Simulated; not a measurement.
A bare Nb wire along [100], 21 atoms a period, relaxed period 3.215 Å, atoms relaxed at each strain.

```json
[
 {"strain": "-0.015", "energy (meV a period)": "+25.5", "axial force (nN)": "-1.81"},
 {"strain": "+0.015", "energy (meV a period)": "+33.8", "axial force (nN)": "+2.33"}
]
```

Level of theory: PBE (plane waves to 420 eV, PAW). Mesh 1×1×20. No spin polarisation, so a magnetic state wasn't tested. One-dimensional cell, images about 11 Å apart. An idealised model, cut from the bulk lattice. Only distortions within the start's symmetry and period were free. Values not marked SOC lack spin–orbit coupling. Buckling under compression is shut out by symmetry and the short period. Energies are free energies at a Fermi–Dirac width of 0.05 eV, from the unstrained cell.

Largest distance between nuclei across the axis 10.1 Å.

Problem. Work out the axial stiffness dF/dε in two ways, and what it means for a modulus.

Solution. From the forces: (+2.33 − (-1.81))/0.030 = 138 nN. From the energies: (E₊ + E₋)/(ε² c) = 0.0593 eV/(0.015² × 3.215 Å) = 82.0 eV/Å = 131 nN. The two agree to within 6 %. A modulus needs an area, which is a convention at this size: a disc as wide as the nuclei (10.1 Å) gives 172 GPa, one 2.5 Å wider 111 GPa.
